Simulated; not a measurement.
Start of a relaxation of AlN/Al0.75Ga0.25N wurtzite (10-10) superlattice on AlN (the alloy is one fixed pattern in a 16-atom cell, repeated, and so ordered):

```
CELL_PARAMETERS angstrom
      6.26046     0.00000     0.00000
      0.00000     5.01815     0.00000
      0.00000     0.00000    27.32878
ATOMIC_POSITIONS crystal
  Al 0.00000 0.00000 0.00000
  Al 0.50000 0.00000 0.00000
  N  0.00000 0.37600 0.00000
  N  0.50000 0.37600 0.00000
  Al 0.25000 0.50000 0.03307
  Al 0.75000 0.50000 0.03307
  N  0.25000 0.87600 0.03307
  N  0.75000 0.87600 0.03307
  Al 0.25000 0.00000 0.09920
  Al 0.75000 0.00000 0.09920
  N  0.25000 0.37600 0.09920
  N  0.75000 0.37600 0.09920
  Al 0.00000 0.50000 0.13226
  Al 0.50000 0.50000 0.13226
  N  0.00000 0.87600 0.13226
  N  0.50000 0.87600 0.13226
  Al 0.00000 0.00000 0.19839
  Al 0.50000 0.00000 0.19839
  N  0.00000 0.37600 0.19839
  N  0.50000 0.37600 0.19839
  Al 0.25000 0.50000 0.23146
  Al 0.75000 0.50000 0.23146
  N  0.25000 0.87600 0.23146
  N  0.75000 0.87600 0.23146
  Al 0.25000 0.00000 0.29759
  Al 0.75000 0.00000 0.29759
  N  0.25000 0.37600 0.29759
  N  0.75000 0.37600 0.29759
  Al 0.00000 0.50000 0.33065
  Al 0.50000 0.50000 0.33065
  N  0.00000 0.87600 0.33065
  N  0.50000 0.87600 0.33065
  Al 0.00000 0.00000 0.39678
  Al 0.50000 0.00000 0.39678
  N  0.00000 0.37600 0.39678
  N  0.50000 0.37600 0.39678
  Al 0.25000 0.50000 0.43029
  Ga 0.75000 0.50000 0.43029
  N  0.25000 0.87600 0.43029
  N  0.75000 0.87600 0.43029
  Al 0.25000 0.00000 0.49732
  Al 0.75000 0.00000 0.49732
  N  0.25000 0.37600 0.49732
  N  0.75000 0.37600 0.49732
  Al 0.00000 0.50000 0.53083
  Ga 0.50000 0.50000 0.53083
  N  0.00000 0.87600 0.53083
  N  0.50000 0.87600 0.53083
  Al 0.00000 0.00000 0.59785
  Al 0.50000 0.00000 0.59785
  N  0.00000 0.37600 0.59785
  N  0.50000 0.37600 0.59785
  Al 0.25000 0.50000 0.63137
  Ga 0.75000 0.50000 0.63137
  N  0.25000 0.87600 0.63137
  N  0.75000 0.87600 0.63137
  Al 0.25000 0.00000 0.69839
  Al 0.75000 0.00000 0.69839
  N  0.25000 0.37600 0.69839
  N  0.75000 0.37600 0.69839
  Al 0.00000 0.50000 0.73190
  Ga 0.50000 0.50000 0.73190
  N  0.00000 0.87600 0.73190
  N  0.50000 0.87600 0.73190
  Al 0.00000 0.00000 0.79893
  Al 0.50000 0.00000 0.79893
  N  0.00000 0.37600 0.79893
  N  0.50000 0.37600 0.79893
  Al 0.25000 0.50000 0.83244
  Ga 0.75000 0.50000 0.83244
  N  0.25000 0.87600 0.83244
  N  0.75000 0.87600 0.83244
  Al 0.25000 0.00000 0.89946
  Al 0.75000 0.00000 0.89946
  N  0.25000 0.37600 0.89946
  N  0.75000 0.37600 0.89946
  Al 0.00000 0.50000 0.93298
  Ga 0.50000 0.50000 0.93298
  N  0.00000 0.87600 0.93298
  N  0.50000 0.87600 0.93298
```

Computed with PBE (plane waves to 420 eV, PAW). Scalar-relativistic, without spin–orbit coupling. Its k-point mesh 4×5×1, Fermi–Dirac width 0.01 eV.

Held fixed: cell quantities a, b, angles; free forces relaxed under 0.025 eV/Å.

Question: What does it relax into, and how much energy is released?

Answer: The energy falls by 0.794 eV, and the end has space group P1.

```
CELL_PARAMETERS angstrom
      6.26046     0.00000     0.00000
      0.00000     5.01815     0.00000
      0.00000     0.00000    27.30474
ATOMIC_POSITIONS crystal
  Al 0.00020 0.99642 0.99921
  Al 0.49976 0.99682 0.99967
  N  0.00047 0.37799 0.99949
  N  0.49955 0.37624 0.00137
  Al 0.24886 0.49664 0.03316
  Al 0.75114 0.49658 0.03295
  N  0.24951 0.87757 0.03263
  N  0.75045 0.87766 0.03251
  Al 0.24978 0.99608 0.09892
  Al 0.75021 0.99607 0.09883
  N  0.24950 0.37752 0.09921
  N  0.75050 0.37757 0.09905
  Al 0.99984 0.49605 0.13224
  Al 0.50016 0.49598 0.13202
  N  0.99989 0.87754 0.13210
  N  0.50011 0.87763 0.13198
  Al 0.99989 0.99602 0.19833
  Al 0.50013 0.99602 0.19824
  N  0.99978 0.37751 0.19835
  N  0.50025 0.37756 0.19818
  Al 0.25018 0.49595 0.23119
  Al 0.74985 0.49598 0.23141
  N  0.25012 0.87749 0.23139
  N  0.74990 0.87764 0.23153
  Al 0.25015 0.99602 0.29763
  Al 0.74991 0.99612 0.29781
  N  0.25028 0.37735 0.29721
  N  0.74980 0.37768 0.29762
  Al 0.00074 0.49630 0.33026
  Al 0.49934 0.49633 0.33048
  N  0.00015 0.87736 0.33090
  N  0.49991 0.87752 0.33104
  Al 0.00148 0.99669 0.39716
  Al 0.49859 0.99679 0.39733
  N  0.00621 0.37575 0.39588
  N  0.49396 0.37612 0.39629
  Al 0.24934 0.49721 0.43026
  Ga 0.75076 0.49809 0.43039
  N  0.24992 0.87707 0.43095
  N  0.75015 0.89044 0.43102
  Al 0.24846 0.99699 0.49723
  Al 0.75126 0.99742 0.49791
  N  0.24362 0.37616 0.49593
  N  0.75572 0.37509 0.49829
  Al 0.00188 0.49792 0.53091
  Ga 0.49783 0.49859 0.53108
  N  0.00049 0.87725 0.53126
  N  0.49926 0.89046 0.53135
  Al 0.00174 0.99708 0.59762
  Al 0.49851 0.99745 0.59831
  N  0.00688 0.37621 0.59651
  N  0.49385 0.37502 0.59891
  Al 0.24812 0.49800 0.63156
  Ga 0.75220 0.49859 0.63153
  N  0.24948 0.87724 0.63173
  N  0.75075 0.89054 0.63172
  Al 0.24826 0.99715 0.69808
  Al 0.75150 0.99750 0.69872
  N  0.24313 0.37622 0.69710
  N  0.75618 0.37511 0.69940
  Al 0.00189 0.49807 0.73209
  Ga 0.49783 0.49864 0.73205
  N  0.00051 0.87730 0.73216
  N  0.49928 0.89059 0.73215
  Al 0.00183 0.99723 0.79850
  Al 0.49846 0.99756 0.79914
  N  0.00708 0.37631 0.79764
  N  0.49367 0.37518 0.79993
  Al 0.24815 0.49816 0.83273
  Ga 0.75219 0.49873 0.83249
  N  0.24952 0.87745 0.83261
  N  0.75073 0.89057 0.83247
  Al 0.24823 0.99723 0.89895
  Al 0.75160 0.99748 0.89941
  N  0.24308 0.37658 0.89842
  N  0.75642 0.37505 0.90030
  Al 0.00117 0.49780 0.93340
  Ga 0.49866 0.49846 0.93318
  N  0.00040 0.87752 0.93288
  N  0.49946 0.89069 0.93274
```
